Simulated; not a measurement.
# SiC (Imm2): band-edge transport data

```xyz
2
Lattice="0.0219 2.1732 2.1277 2.1732 0.0219 2.1277 2.1950 2.1950 0.0000" Properties=species:S:1:pos:R:3 pbc="T T T"
Si     0.0000     0.0000     0.0050
C      1.0975     1.0975     1.0588
```

Level of theory: PBE with spin-orbit coupling, rigid bands (plane waves, PAW). Condition of this run: biaxial stress in (110) of 10 GPa (compression positive) (the target of the relaxation). Geometry: cell and atoms relaxed with PBEsol, then loaded as said.

```json
{
  "band_gap": "1.09 eV",
  "electron conductivity mass (300 K, dilute)": "0.24 (x), 0.24 (y), 0.65 (z) mₑ",
  "hole conductivity mass (300 K, dilute)": "0.70 (x), 0.70 (y), 0.75 (z) mₑ",
  "effective density of states N_c (300 K)": "4.9e18 cm⁻³",
  "effective density of states N_v (300 K)": "3.7e19 cm⁻³",
  "density_of_states_mass_electrons": "0.34 mₑ",
  "density_of_states_mass_holes": "1.29 mₑ",
  "Seebeck coefficient, n-type 1e19 cm⁻³, 300 K": "-167 μV/K",
  "best n-type power factor at 300 K for τ = 10 fs (best axis; densities from 1e16 to 1e21 cm⁻³ tried, whether or not they can be reached)": "5.9 μW/(cm·K²) at 3e20 cm⁻³",
  "Seebeck coefficient, p-type 1e19 cm⁻³, 300 K": "396 μV/K",
  "best p-type power factor at 300 K for τ = 10 fs (best axis; densities from 1e16 to 1e21 cm⁻³ tried, whether or not they can be reached)": "24 μW/(cm·K²) at 3e20 cm⁻³"
}
```

Rigid bands; masses and Seebeck coefficients take one relaxation time τ for all states and one kind of carrier; polarons and phonon drag are left out. Geometry: cell and atoms relaxed with PBEsol.
